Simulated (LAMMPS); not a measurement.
An MD run on Mo (bcc), 250 atoms, at 1740 K and 5 GPa, heated as the crystal.

Model: MD with a machine-learned potential, pair style snap, file Mo_Zuo_JPCA2020.snap; code LAMMPS.

- state found: crystal; no diffusion seen in 9.0 ps
- density: 9.9693 ± 0.0006 g/cm³
- volume per atom: 15.9820 ± 0.0010 Å³/atom
- enthalpy per atom: -9.892 ± 0.001 eV/atom
- first peak of g(r): 2.72 Å, height 3.6
- coordination number: 14.0 (counted to 3.82 Å)
- most common Mo-Mo-Mo angle: at the 3° bin centred on 55.5°, after smoothing over three bins (mean of all 96°)
- mean frequency of the vibrational (phonon) density of states: 5.5 THz
- cost: very roughly 8 core-minutes

Potential: file Mo_Zuo_JPCA2020.snap of the LAMMPS distribution; its header cites Y. Zuo, C. Chen, X, Li, Z. Deng, Y. Chen, J. Behler, G. Csányi, A. V. Shapeev, A. P. Thompson, M. A. Wood, S. P. Ong, "Performance and Cost Assessment of Machine Learning Interatomic Potentials" J. Phys. Chem. A 124, 4, 731-745 (2020).

Caution: a run this short can hold a crystal over, or a liquid under, the potential's own melting point, which these runs don't give.

States go by the mean squared displacement: a species diffuses where it passes 1.5 Å², still rises and gives D over 1e-6 cm²/s; a crystal has left its structure where atoms lie 0.35 Å off their sites on average or a cubic box changes its shape by 3 %, or the axial ratios of another lie 8 % off the starting cell's, which the potential's own relaxation can also do.

Errors shown are sampling errors alone.

| frequency (THz) | vibrational (phonon) density of states (1/THz) |
|---|---|
| 0.06000 | 0.0001 |
| 0.3010 | 0.0001 |
| 0.5415 | 0.0002 |
| 0.7825 | 0.0006 |
| 1.023 | 0.0005 |
| 1.264 | 0.0009 |
| 1.504 | 0.0064 |
| 1.746 | 0.0167 |
| 1.986 | 0.0273 |
| 2.227 | 0.0377 |
| 2.468 | 0.0495 |
| 2.708 | 0.0587 |
| 2.949 | 0.0593 |
| 3.190 | 0.0541 |
| 3.431 | 0.0625 |
| 3.671 | 0.0999 |
| 3.912 | 0.1447 |
| 4.153 | 0.1669 |
| 4.393 | 0.1887 |
| 4.634 | 0.2485 |
| 4.875 | 0.3165 |
| 5.116 | 0.3358 |
| 5.357 | 0.3080 |
| 5.597 | 0.2629 |
| 5.838 | 0.2110 |
| 6.079 | 0.1723 |
| 6.319 | 0.1783 |
| 6.560 | 0.2232 |
| 6.801 | 0.2613 |
| 7.042 | 0.2507 |
| 7.283 | 0.1837 |
| 7.523 | 0.0953 |
| 7.764 | 0.0347 |
| 8.005 | 0.0136 |
| 8.245 | 0.0099 |
| 8.486 | 0.0077 |
| 8.727 | 0.0065 |
| 8.968 | 0.0060 |
| 9.209 | 0.0052 |
| 9.449 | 0.0046 |
| 9.690 | 0.0045 |
| 9.930 | 0.0043 |
| 10.17 | 0.0043 |
| 10.41 | 0.0041 |
| 10.65 | 0.0036 |
| 10.89 | 0.0031 |
| 11.13 | 0.0026 |
| 11.38 | 0.0022 |
| 11.62 | 0.0020 |
| 11.86 | 0.0018 |

```tsv
angle (°)	probability per degree, Mo-Mo-Mo
40.50	0.0000
43.50	0.0002
46.50	0.0026
49.50	0.0114
52.50	0.0242
55.50	0.0260
58.50	0.0161
61.50	0.0077
64.50	0.0066
67.50	0.0098
70.50	0.0115
73.50	0.0090
76.50	0.0047
79.50	0.0024
82.50	0.0034
85.50	0.0075
88.50	0.0115
91.50	0.0109
94.50	0.0070
97.50	0.0037
100.5	0.0034
103.5	0.0058
106.5	0.0086
109.5	0.0100
112.5	0.0091
115.5	0.0089
118.5	0.0118
121.5	0.0169
124.5	0.0198
127.5	0.0174
130.5	0.0115
133.5	0.0056
136.5	0.0021
139.5	0.0006
142.5	0.0001
145.5	0.0000
148.5	0.0000
151.5	0.0000
154.5	0.0000
157.5	0.0000
160.5	0.0002
163.5	0.0007
166.5	0.0021
169.5	0.0045
172.5	0.0073
175.5	0.0075
178.5	0.0034
```
